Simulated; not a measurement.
# TaS₂ (P6₃/mmc, No. 194; undistorted form, which takes a superstructure on cooling)

Level of theory: r²SCAN (plane waves, PAW).

Run with plane-wave cutoff 560 eV, 18×18×6 k mesh (along the axes of the cell as run), Fermi–Dirac smearing 0.05 eV, scalar-relativistic PAW data made under PBE.

Cell: relaxed at this level.

```yaml
band_gap: zero (no gap)
lattice_constant_a: 3.337 Å
c axis length: 12.690 Å
```

Note: the volume lies 6 % above that of the published cell; the cell has widely spaced layers and the level no dispersion term, so their spacing and the moduli can rest on weak binding.

Spin–orbit coupling is not included; it can open a gap where bands touch, and shift volumes and moduli.
